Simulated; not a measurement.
**KTaO3 with two functionals, tensor shear ε_xz = −3.10 %**

Take KTaO3 in the cubic perovskite structure (space group Pm-3m, No. 221; a = 4.023 Å) as the base. Axes: x, y, z lie along the cube axes.

(Cell as relaxed with PBE.)

Levels (PAW, earlier PAW set): PBE (420 eV, spin-orbit coupling left out); r2SCAN (500 eV, no spin-orbit coupling).

Each level relaxes its own structure.

```
base                        PBE      r2SCAN
-------------------  ----------  ----------
volume per atom        13.02 Å³    12.70 Å³
lattice parameter a  7.603 bohr  7.539 bohr
band gap                2.17 eV     2.64 eV
```

It is then changed as follows: a pure shear with ε_xz = ε_zx = -0.0310, atoms relaxed at fixed cell.

| quantity | PBE | r2SCAN |
|---|---|---|
| band gap | 2.02 eV | [?] |
| pressure (mean of the normal stresses, compression positive) | 0.15 GPa | [?] |
| smallest direct gap | 2.52 eV | [?] |

Task: Predict the r2SCAN column.

Result: 
- band gap, r2SCAN: 2.48 eV
- pressure (mean of the normal stresses, compression positive), r2SCAN: 0.17 GPa
- smallest direct gap, r2SCAN: 3.00 eV

PBE's band gap lies 0.46 eV below r2SCAN's; PBE's smallest direct gap lies 0.48 eV below r2SCAN's. Neither level is exact; r2SCAN is the comparison here, not a measurement.

With Ta present, leaving out spin-orbit coupling can change the band edges. The cells carry an imposed strain or load. Whether these cells are dynamically stable was not tested.
